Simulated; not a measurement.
## O vacancy + Sc on the Zr site + Sc on the Zr site in monoclinic ZrO2

Level of theory: PBE, PAW (plane waves to 420 eV). The supercell holds 96 host sites (2×2×2 repeats of the unit cell), with a 2×2×2 shifted k-point sampling for the final energies. Sites at the start: the O(1,3-fold) site; Zr 2.06 Å away; Zr 2.17 Å away. Charged cells carry a point-charge image correction with potential alignment at far atoms. Dielectric constants: PBE linear response of the host. A cell of this size leaves errors of a few tenths of an eV.  Spin–orbit coupling is left out. Each state is the lowest found from its start.

| charge | moment (μB) | point group | largest move off a lattice site (Å) | image correction with alignment (eV) |
|---|---|---|---|---|
| +1* | 1.0 | C1 | 0.29 | – |
| 0 | not spin-polarised | C1 | 0.29 | 0.00 |
| −1 | 1.0 | C1 | 0.15 | 0.31 |

* At this level the carrier isn't localised at the defect: at charge +1 holes occupy the valence band. Such a state is shallow or no state of the defect, and this cell gives it no level.

Point groups are those of the whole cell at tolerances of 0.03 and 0.1 Å ("near" where only the looser one holds); none is given for unsettled states.

Transition levels above the valence-band maximum: ε(0/−1) = 3.28 eV. On the lower envelope of the bound states, inside the gap: (0/−1) at 3.28 eV.

Flagged in the runs: a host whose relaxation on this sampling wasn't shown to rest, a strain field that reaches the edge of the cell.

All states together cost around 4 core-hours (rough).
